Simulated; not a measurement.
# Response to strain in Ca

Take Ca in the fcc (Cu type) structure (space group Fm-3m, No. 225; a = 5.456 Å; relaxed with 0.1 eV smearing) as the base. Axes: x, y, z lie along the cube axes.

Strains are applied to the cell and any free atomic positions relax.

Level of theory: PBEsol, spin-orbit coupling left out.

Notes on the quantities. energy relative to the base: free energy F; pressure: mean of the normal stresses, compression positive.

```tsv
change	energy relative to the base	shortest interatomic distance	pressure
base	0 meV/atom	3.858 Å	0.0 GPa
uniaxial strain ε_zz = −3.00 %	+2.7 meV/atom	3.800 Å	0.6 GPa
uniaxial strain ε_zz = −1.50 %	+0.7 meV/atom	(withheld)	0.3 GPa
uniaxial strain ε_zz = −1.00 %	+0.3 meV/atom	3.839 Å	(withheld)
uniaxial strain ε_zz = −0.50 %	+0.1 meV/atom	3.848 Å	0.1 GPa
uniaxial strain ε_zz = +0.50 %	+0.1 meV/atom	3.858 Å	-0.1 GPa
uniaxial strain ε_zz = +1.00 %	+0.3 meV/atom	3.858 Å	-0.2 GPa
uniaxial strain ε_zz = +1.50 %	+0.6 meV/atom	3.858 Å	-0.3 GPa
uniaxial strain ε_zz = +2.00 %	+1.1 meV/atom	3.858 Å	-0.3 GPa
uniaxial strain ε_zz = +3.00 %	(withheld)	3.858 Å	-0.5 GPa
```

Question: Complete the table.

Answer: 
- uniaxial strain ε_zz = −1.50 %, shortest interatomic distance: 3.829 Å
- uniaxial strain ε_zz = −1.00 %, pressure: 0.2 GPa
- uniaxial strain ε_zz = +3.00 %, energy relative to the base: +2.5 meV/atom

Stability against distortions was not tested.
